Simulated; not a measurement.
For SnSe (Cmcm, No. 63, 4 atoms in the cell; start mp-2168; the high-temperature phase, here in a static calculation; at room temperature SnSe is Pnma), PBE (PAW) gives:

| Quantity | Result |
|---|---|
| bulk modulus | 23.0 GPa |
| cohesive energy | 3.32 eV/atom |

Task: What does r²SCAN (plane waves, PAW) give for the same quantities?

Result: 
- bulk modulus: 26.7 GPa (grows by 16 %)
- cohesive energy: 3.32 eV/atom (hardly moves)

Changes are worked out from the printed values.

Unless a cell is named, each level is at its own relaxed cell (PBE 27.73, r²SCAN 27.35 Å³/atom).

Levels without +SOC leave out spin–orbit coupling, which shifts energies and cells of such heavy elements.

Caveats: the bulk modulus is −V dP/dV from two relaxed cells at ±2 % in volume (PBE, r²SCAN); the relaxation could not lower the start's symmetry, so the cell can be a saddle point above a distorted one (PBE, r²SCAN). The program's density-functional and Hartree–Fock values are scalar-relativistic unless marked +SOC, with PAW data made under PBE.

A start named mp-… is a Materials Project structure, which need not be a measured phase.
